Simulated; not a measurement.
# Al: stress against strain

Al (fcc, Fm-3m, 15.807 Å³/atom at rest) under an equal strain ε in the (001) plane with the normal axis free, as in a coherent film. LDA in a plane-wave DFT program (PAW, default set), 420 eV, 28×28×28 Γ-centred mesh, Fermi-Dirac smearing 0.10 eV; ions are relaxed within the symmetry of each cell. Stress is positive for a compressed cell.

Here s stands for strain and y for stress xx.

| strain (%) | stress xx (GPa) |
|---|---|
| -3.00 | ? |
| -1.50 | 1.78 |
| -1.00 | 1.12 |
| -0.50 | 0.53 |
| 0.00 | 0.00 |
| 0.50 | -0.49 |
| 1.00 | -1.02 |
| 1.50 | -1.56 |

Fit y against s with a straight line, and predict the withheld value at s = -3.00.

Means: s 0, y 0.051. About the means, the sum of products is -7.6600 and the sum of squares of s is 7.0000; the slope is their ratio. Least squares gives y = 0.051 - 1.0943·s. Residuals (row less fit): 0.088, -0.025, -0.068, -0.051, 0.006, 0.023, 0.030; standard error 0.058 (degrees of freedom: 5). The slope gives the biaxial elastic modulus of this plane = 109 ± 2 GPa. At the withheld row, y = 0.051 - 1.0943 × (-3.0) = 3.334 GPa. The calculation gives 4.39 GPa, 1.056 GPa above the prediction (17.7 % of the range of y in the table). The row lies outside the fitted rows, so this is an extrapolation. From the scatter of the fitted rows alone, a prediction at this place has a standard error of 0.091 GPa, so the miss is 11.6 times that.

One order more, fitted to all 13 runs of the series, follows each within 0.17 GPa, so most of the miss is curvature over the whole range, which a straight line leaves out. As 0.17 GPa is still well above the scatter of the fitted rows (0.058 GPa), one quadratic term isn't the full law either. In a metal these values are sensitive to mesh and smearing; energies are taken to zero smearing, stresses follow the free energy. Rows are the converged runs of the series near zero and its far end; series whose fitted rows scatter by over a few per cent of the range, as at a crossing or softening among them, aren't shown in this form. Most that stay on the fit to the last digits aren't either.
